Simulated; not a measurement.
Band-edge transport in semiconductors and insulators: compounds that share space group P6_3mc and stoichiometry, the program with PBEsol with spin-orbit coupling, rigid bands; geometry: cell and atoms relaxed with PBEsol.

```csv
Compound,volume per atom (Å³),band gap,electron conductivity mass,hole conductivity mass,"Seebeck coefficient, n-type 1e19 cm⁻³"
SiC,10.3,___,0.36 mₑ,___,-231 μV/K
CuI,26.2,1.05 eV,0.151 mₑ,0.76 mₑ,-91 μV/K
ZnO,11.8,0.69 eV,0.153 mₑ,2.1 mₑ,-92 μV/K
GaN,11.4,1.88 eV,0.179 mₑ,1.54 mₑ,-104 μV/K
AlN,10.5,4.10 eV,___,1.01 mₑ,-156 μV/K
```

Question: Fill in the missing entries.

Answer: 
- SiC, band gap: 2.12 eV
- SiC, hole conductivity mass: 1.28 mₑ
- AlN, electron conductivity mass: 0.31 mₑ

Masses are for dilute carriers at 300 K, harmonic means over directions unless an axis is named. Seebeck coefficients are for the stated density at 300 K, with one relaxation time for all states and whether or not that doping can be reached.

Formula and space group known from diffraction (Crystallography Open Database), not checked to be the room-temperature form: CuI (P6_3mc).
